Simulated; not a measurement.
## CsPbBr3 under a change: tensor shear ε_xy = +1.85 %

The parent structure is CsPbBr$_{3}$ in the cubic perovskite structure (space group Pm-3m, No. 221; a = 6.0028 Å). Axes: x, y, z lie along the cube axes.

Now apply this change: tensor shear ε_xy = +1.85 % (engineering shear γ = 0.0370), atoms relaxed at fixed cell.

Level of theory: DFT with PBE, PAW potentials and a 420 eV plane-wave cutoff, no spin-orbit coupling. k-mesh 6×6×6 (Γ-centred); smearing 0.05 eV (Fermi–Dirac).

```tsv
quantity	base	changed	shift
volume per atom	43.26 Å³	43.25 Å³	-0.01 Å³
space group	Pm-3m (No. 221)	Cmmm (No. 65)	–
energy relative to the base (free energy F)	0 meV/atom	+0.8 meV/atom	+0.8 meV/atom
band gap	1.78 eV	1.73 eV	-0.05 eV
gap character	–	direct at T	–
stress (xx, yy, zz, yz, xz, xy; compression positive)	–	(0.00, 0.00, 0.00, 0.00, 0.00, -0.16) GPa	–
```

Final structure:

```yaml
crystal:
  lattice:
    - [6.00278, 0.11105, 0.00000]
    - [0.11105, 6.00278, 0.00000]
    - [0.00000, 0.00000, 6.00278]
  atoms:
    - { symbol: Cs, position: [0.00000, 0.00000, 0.00000] }
    - { symbol: Pb, position: [0.50000, 0.50000, 0.50000] }
    - { symbol: Br, position: [0.00000, 0.50000, 0.50000] }
    - { symbol: Br, position: [0.50000, 0.50000, 0.00000] }
    - { symbol: Br, position: [0.50000, 0.00000, 0.50000] }
```

Cost of the whole job for the changed cell (relaxation, final SCF and bands): around 90 core-seconds (rough).

With Pb present, leaving out spin-orbit coupling can change the band edges. The cells carry an imposed strain or load. Stability against distortions was not tested. Many cubic perovskites are stable only at high temperature; tilts and polar distortions were not tested. This is not the structure that CsPbBr3 has at room temperature and ambient pressure. Labels are those of the standard path for the cell's own space group.
